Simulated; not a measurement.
We consider antifluorite Rb₂S, described by PBE0-D3(BJ) (PAW).

Numerical settings: plane-wave cutoff 460 eV, 6×6×6 k mesh, Fermi–Dirac smearing 0.01 eV, scalar-relativistic PAW data made under PBE.

Energies at three volumes about the minimum:

```csv
V (Å³/atom),E − E_lowest (meV/atom)
36.114,1.69
37.041,0.00
37.840,0.82
```

Q: Fit a parabola by hand: where is the minimum, what lattice constant follows, and what is the bulk modulus?

A: Slopes: (0.00 − 1.69)/(37.041 − 36.114) = -1.823 and (0.82 − 0.00)/(37.840 − 37.041) = 1.026 meV/Å³. Curvature E″ = 2 × (1.026 − (-1.823))/(37.840 − 36.114) = 3.301 meV/Å⁶. From the middle of the first interval, the slope vanishes at V0 = 36.5775 − (-1.823)/3.301 = 37.130 Å³/atom. B = V0 E″ = 37.130 × 3.301 meV/Å³ × 0.1602 GPa per meV/Å³ = 19.6 GPa. With 12 atoms in the cube, a = (12 × 37.130)^(1/3) = 7.638 Å. The full Birch–Murnaghan fit to all volumes gives V0 = 37.112 Å³/atom and B0 = 19.3 GPa.
